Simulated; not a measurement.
The reference is HfS2 in the CdI2 type structure (space group P-3m1, No. 164; a = 3.547 Å, c = 5.577 Å; layered, stacked along the Cartesian z axis). Axes: x lies along a and z along c of the hexagonal cell.

All numbers come from plane-wave PAW DFT at the PBEsol-D3(BJ) level (unnamed code 420 eV), no spin-orbit coupling.

Base values:

The valence-band top at Γ is 0.00, -0.29, -0.29 eV and the band gap comes out as 0.45 eV.

One thing is altered: biaxial strain +1.50 %, plane normal [001], relaxed out of plane (Cartesian); in-plane vectors clamped, the third vector and the atoms free.

Question: How does this affect the valence-band top at Γ?

Answer: The valence-band top at Γ (three highest levels, from the VBM) goes from 0.00, -0.29, -0.29 eV to 0.00, -0.41, -0.41 eV.

Question: What happens to the band gap?

Answer: The band gap grows by 0.11 eV to 0.56 eV.

With Hf present, leaving out spin-orbit coupling can change the band edges. Whether these cells are dynamically stable was not tested.
